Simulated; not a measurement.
## How the band gap of antifluorite Na2Te moves with the method

No measured value is used here.

```json
[
 {"level (code)": "LDA", "value (eV)": "2.06", "cell (Å³/atom)": "29.98"},
 {"level (code)": "r²SCAN+rVV10", "value (eV)": "2.64", "cell (Å³/atom)": "31.62"},
 {"level (code)": "G0W0@HSE06", "value (eV)": "3.93", "cell (Å³/atom)": "32.81"},
 {"level (code)": "G0W0@r²SCAN", "value (eV)": "3.82", "cell (Å³/atom)": "32.81"}
]
```

Computed values are for a static lattice. Spin–orbit coupling is included only where a level's name says +SOC; with heavier elements it mostly lowers gaps and can invert bands.  G0W0@HSE06: GW on a hybrid start was not checked against another program. Values are at the level's own relaxed cell; G0W0@HSE06 at a fixed cell, not relaxed at this level and not confirmed as the measured one; G0W0@r²SCAN at a fixed cell, not relaxed at this level and not confirmed as the measured one. Cutoffs differ between the levels. The program's density-functional and Hartree–Fock values are scalar-relativistic unless marked +SOC, with PAW data made under PBE.

The program is a quantum-chemistry and plane-wave code.
